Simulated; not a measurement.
# TiTe2: x(Sb) = 0.5, 6 atoms, P-3m1

The reference is TiTe2 in the CdI2 type structure (space group P-3m1, No. 164; a = 3.697 Å, c = 6.384 Å; layered, stacked along the Cartesian z axis).

The other end (x = 1) is TiSb2 in the CdI2 type structure (space group P-3m1, No. 164; a hypothetical phase, not in the database extracts checked; layered, stacked along the Cartesian z axis): 21.87 Å³/atom, gap zero; this end may not be an ambient phase.

One thing is altered: Sb replaces 50.0 % of the Te, ordered in a cell of 6 atoms (starting symmetry P-3m1) and fully relaxed.

Computed with PBE-D3(BJ) (PAW, no spin-orbit coupling). k-mesh 15×15×4 (Γ-centred); smearing 0.05 eV (Fermi–Dirac), for the changed cell.

The volume per atom falls by 1.68 Å³ (25.19 Å³ → 23.51 Å³) and the density grows by 0.34 g/cm³, from 6.66 g/cm³ to 7.00 g/cm³. The shortest interatomic distance shrinks by 0.013 Å (2.748 Å → 2.735 Å) and the band gap remains zero. The mixing energy comes out as +0.04 eV/atom (to 0.01 eV only: unlike meshes or grids) (against an end that may be hypothetical) and the deviation of the volume from the linear (Vegard-type) interpolation is -0.1 %.

Final structure:

```yaml
crystal:
  lattice:
    - [3.57835, 0.00000, 0.00000]
    - [-1.78918, 3.09894, 0.00000]
    - [0.00000, 0.00000, 12.72259]
  atoms:
    - { symbol: Ti, position: [0.00000, 0.00000, 0.00000] }
    - { symbol: Ti, position: [0.00000, 0.00000, 0.50000] }
    - { symbol: Te, position: [0.33333, 0.66667, 0.14087] }
    - { symbol: Sb, position: [0.33333, 0.66667, 0.64555] }
    - { symbol: Sb, position: [0.66667, 0.33333, 0.35445] }
    - { symbol: Te, position: [0.66667, 0.33333, 0.85913] }
```

Each cell is one ordered arrangement of few atoms, which overstates ordering effects compared with a random alloy. No phonon test of stability was made. All final runs are without spin polarisation. TiSbTe and TiSb2 have a high density of states at the Fermi level and may be magnetic at this level.
